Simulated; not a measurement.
Rh (Im-3m, No. 229; start mp-2647000; another form than the element's usual one), treated with LDA (plane waves, PAW).

Numerical settings: plane-wave cutoff 520 eV, 24×24×24 k mesh, Fermi–Dirac smearing 0.05 eV, spin-polarised start, scalar-relativistic PAW data made under PBE.

Cell (relaxed at this level):

```cif
data_Rh2
_chemical_formula_sum 'Rh2'
_space_group_name_H-M_alt 'Im-3m'
_space_group_IT_number 229
_space_group_name_Hall '-I 4 2 3'
_cell_length_a 3.00741
_cell_length_b 3.00741
_cell_length_c 3.00741
_cell_angle_alpha 90.000
_cell_angle_beta 90.000
_cell_angle_gamma 90.000
loop_
_atom_site_label
_atom_site_type_symbol
_atom_site_symmetry_multiplicity
_atom_site_Wyckoff_symbol
_atom_site_fract_x
_atom_site_fract_y
_atom_site_fract_z
_atom_site_occupancy
Rh1 Rh 2 a 0.00000 0.00000 0.00000 1
```
(The calculation used a cell of 1 atom; values per cell refer to that cell.)

Problem. What does this level give for the bulk modulus B0?

Solution. 
bulk modulus B0: 288 GPa

The run finds no gap.

Note: the magnetic order was assumed, not searched for or taken from measurement; the bulk modulus is −V dP/dV from two relaxed cells at ±2 % in volume; the relaxation could not lower the start's symmetry, so the cell can be a saddle point above a distorted one.

Computed values are for the static lattice.

A start named mp-… is a Materials Project structure, which can be a computed phase never made.
